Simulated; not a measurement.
# A computed series for ScAl3: response to strain

Consider ScAl₃ in the Cu3Au type structure (space group Pm-3m, No. 221; a = 4.072 Å; relaxed with 0.1 eV smearing). Axes: x, y, z lie along the cube axes.

Strains are applied to the cell and any free atomic positions relax; under biaxial strain the out-of-plane vector relaxes too.

Method: Kohn–Sham DFT with the PBEsol functional, run with PAW and 420 eV plane waves, scalar-relativistic without spin-orbit coupling.

Notes on the quantities. in-plane stress: mean in-plane stress (compression positive).

```csv
variant,volume per atom,in-plane stress
base,16.89 Å³,–
"biaxial strain −3.00 %, plane normal [001], relaxed out of plane",16.10 Å³,+7.4 GPa
"biaxial strain −2.40 %, plane normal [001], relaxed out of plane",16.26 Å³,+5.7 GPa
"biaxial strain −1.80 %, plane normal [001], relaxed out of plane",16.41 Å³,+4.2 GPa
"biaxial strain −1.20 %, plane normal [001], relaxed out of plane",[?],[?]
"biaxial strain −0.60 %, plane normal [001], relaxed out of plane",16.73 Å³,+1.3 GPa
```

Some entries are withheld; estimate them.


- biaxial strain −1.20 %, plane normal [001], relaxed out of plane, volume per atom: 16.57 Å³
- biaxial strain −1.20 %, plane normal [001], relaxed out of plane, in-plane stress: +2.7 GPa

Stability against distortions was not tested. The final runs are not spin-polarised.
